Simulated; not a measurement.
# Defect calculation: C vacancy + C vacancy + Zr interstitial in diamond

Computed with PBE, PAW (plane waves to 420 eV). A supercell of 64 sites (2×2×2 repeats of a cell of 8 atoms) was used; the energies come from a 2×2×2 shifted sampling of its zone. Sites at the start: the C site; C 1.55 Å away; midway between the emptied sites. Energies of charged states are corrected for periodic images (point charge plus alignment at distant sites). Dielectric constants: PBE linear response of the host. Host gap at this level: 4.13 eV. These values are not converged in cell size to better than tenths of an eV. PBE underestimates the host's gap, which shifts levels and can delocalise carriers. Spin–orbit coupling is left out. Each state is the lowest found from its start.

Formation energies E_f are given with the Fermi level at the valence-band maximum. Chemical conditions: impurity bounded by its compound with the host (Δμ(C) = 0.14 eV, Δμ(Zr) = -1.85 eV, bounded by ZrC (Fm-3m); only phases computed here count, gases as isolated molecules at 0 K). Reference phases: C: graphite, Zr: hcp Zr.

The name describes the start; the neighbours show where the atoms ended.

Charges with a result: +1, 0, −1, −2. Others weren't obtained, and one of them could lie lower, also by skipping a charge.

| charge | moment (μB) | point group | largest move off a lattice site (Å) | neighbours of the last Zr atom of the defect at the end (Å) | image correction with alignment (eV) | E_f, impurity bounded by its compound with the host (eV) | above the lowest spin state (eV) |
|---|---|---|---|---|---|---|---|
| +1† | fractional | – | 0.19 | C 2.13, C 2.13, C 2.13, C 2.13, C 2.14, C 2.14 | 0.85 | – | 0.00 |
| 0 | not spin-polarised | C2 | 0.24 | C 2.04, C 2.04, C 2.13, C 2.13, C 2.22, C 2.23 | 0.00 | 12.10 | 0.00 |
| 0† | 1.0 | – | 0.24 | C 2.04, C 2.07, C 2.07, C 2.19, C 2.19, C 2.22 | 0.00 | – | – |
| −1† | fractional | – | 0.26 | C 2.02, C 2.02, C 2.12, C 2.13, C 2.24, C 2.24 | -0.08 | – | 0.00 |
| −2† | 0.0 | – | 0.26 | C 2.01, C 2.01, C 2.12, C 2.12, C 2.25, C 2.25 | 0.60 | – | 0.00 |
| −2† | not spin-polarised | – | 0.26 | C 2.01, C 2.01, C 2.12, C 2.12, C 2.25, C 2.25 | 0.60 | – | 0.00 |

† Not settled in this cell, so no level is given: charge +1: fractional moment, a level filled in part; charge 0 with 1.0 μB: levels filled in part, since an even number of electrons in whole levels can't give an odd moment (the triplet wasn't obtained and could lie lower than the state without spin polarisation); charge −1: fractional moment, a level filled in part, a large or scattered potential alignment; charge −2: a large or scattered potential alignment.

Point groups are those of the whole cell at tolerances of 0.03 and 0.1 Å ("near" where only the looser one holds); none is given for unsettled states.

Starting moments that weren't kept: charge +1 began with 1 μB and ended with 0.5; charge 0 began with 2 μB and ended with 1.0; charge −1 began with 1 μB and ended with 0.5; charge −2 began with 2 μB and ended with 0.0.

Flagged in the runs: a doubtful potential alignment, a strain field that reaches the edge of the cell.

All states together cost around 50 core-minutes (rough).
